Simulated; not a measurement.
SrO under load (space group R-3m), PBE, rigid bands. Condition of this run: biaxial stress in (111) of -1.8 GPa (compression positive) (the target of the relaxation). Band gap 3.29 eV, N_c = 3.41e19 cm⁻³ and N_v = 1.19e20 cm⁻³ at 300 K, conductivity masses of 0.522 mₑ (electrons) and 1.51 mₑ (holes). Take k_BT = 0.02585 eV.

Question: Find the intrinsic carrier density and the intrinsic Fermi level.

Answer: n_i = √(N_c N_v) exp(−E_g/2k_BT) = 6.37e19 × exp(−63.63) = 1.5e-8 cm⁻³. The level lies (k_BT/2) ln(N_v/N_c) = 16 meV from mid-gap (positive towards the conduction band). Each 0.1 eV added to the gap lowers n_i by a factor of 6.9.

Question: A film of it is 5 nm thick. Estimate the confinement energies in an infinite well.

Answer: ħ²π²/(2m t²) = 0.376 eV·nm²/(m/mₑ × t²) gives 28.8 meV for electrons and 9.96 meV for holes, so the gap would widen to about 3.33 eV. Finite barriers and nonparabolic bands lower this, and with several valleys or bands the heaviest mass along the normal sets the lowest level, not this average.

Question: What thermal injection velocity √(2k_BT/πm) limits a ballistic channel?

Answer: 7.45e6 cm/s for electrons and 4.38e6 cm/s for holes, a ratio of √(m_h/m_e) = 1.70, for dilute carriers.

Rigid bands with the computed gap; masses take one relaxation time for all states. Spin-orbit coupling is left out; where it splits the top of the valence band, N_v and the p-type Seebeck coefficient come out somewhat high without it. Geometry: cell and atoms relaxed with PBEsol.
